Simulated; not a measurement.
**BeO: response to strain**

The parent structure is BeO in the wurtzite structure (space group P6_3mc, No. 186; a = 2.6905 Å, c = 4.3699 Å). Axes: x lies along a and z along c of the hexagonal cell.

Strains are applied to the cell and any free atomic positions relax; under biaxial strain the out-of-plane vector relaxes too.

Calculations: unnamed code, r2SCAN, PAW, cutoff 500 eV, scalar-relativistic without spin-orbit coupling.

Candidates:
(a) strain tensor (xx, yy, zz, yz, xz, xy) = (−1.51, −1.60, +1.70, −0.46, +0.35, +0.77) %
(b) strain tensor (xx, yy, zz, yz, xz, xy) = (+2.37, +0.19, −0.20, +0.53, +1.54, +0.26) %
(c) biaxial strain +2.09 %, plane normal [001], relaxed out of plane

For the base:

The band gap comes out as 8.55 eV.

Problem. Order them by band gap, lowest first.

Solution. (c) biaxial strain +2.09 %, plane normal [001], relaxed out of plane (8.09 eV), (b) strain tensor (xx, yy, zz, yz, xz, xy) = (+2.37, +0.19, −0.20, +0.53, +1.54, +0.26) % (8.19 eV), (a) strain tensor (xx, yy, zz, yz, xz, xy) = (−1.51, −1.60, +1.70, −0.46, +0.35, +0.77) % (8.54 eV)

Whether these cells are dynamically stable was not tested.
